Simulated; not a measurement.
**Response to strain in Nb**

Consider Nb in the bcc (W type) structure (space group Im-3m, No. 229).

```xyz
1
Lattice="-1.6548 1.6548 1.6548 1.6548 -1.6548 1.6548 1.6548 1.6548 -1.6548" Properties=species:S:1:pos:R:3 pbc="T T T"
Nb     0.0000     0.0000     0.0000
```

Cartesian axes are those of the cell as printed.

Strains are applied to the cell and any free atomic positions relax; under biaxial strain the out-of-plane vector relaxes too; under stress the whole cell relaxes.

Levels (PAW): PBE (420 eV, without spin-orbit coupling); r2SCAN (500 eV, no SOC); PBE+SOC (420 eV, noncollinear with spin-orbit coupling).

Pressures by level, all at the geometries relaxed with PBE:

```json
[
 {"case": "base", "PBE": "0.0 GPa", "r2SCAN": "-1.1 GPa", "PBE+SOC": "0.0 GPa"},
 {"case": "biaxial strain +3.81 %, plane normal [001], relaxed out of plane", "PBE": "-4.4 GPa", "r2SCAN": "-5.5 GPa", "PBE+SOC": "-4.3 GPa"},
 {"case": "isotropic strain −1.37 %", "PBE": "7.6 GPa", "r2SCAN": "6.5 GPa", "PBE+SOC": "7.6 GPa"},
 {"case": "uniaxial strain ε_xx = −0.28 %", "PBE": "0.5 GPa", "r2SCAN": "-0.6 GPa", "PBE+SOC": "0.5 GPa"},
 {"case": "uniaxial strain ε_yy = +3.59 %", "PBE": "-5.5 GPa", "r2SCAN": "-6.6 GPa", "PBE+SOC": "-5.5 GPa"},
 {"case": "uniaxial stress, 0.5 GPa tension along z", "PBE": "-0.2 GPa", "r2SCAN": "-1.3 GPa", "PBE+SOC": "-0.1 GPa"}
]
```

Single points use the geometry relaxed with PBE. Their cutoffs differ, which shifts pressures a little. The spin-orbit shifts are approximate. Without a gap, meshes like the base's 20×20×20 leave anisotropic stresses uncertain by several tenths of a GPa, and small strain energies with them. Beyond what the load breaks, stability against distortions was not tested. The runs without spin-orbit coupling are not spin-polarised.
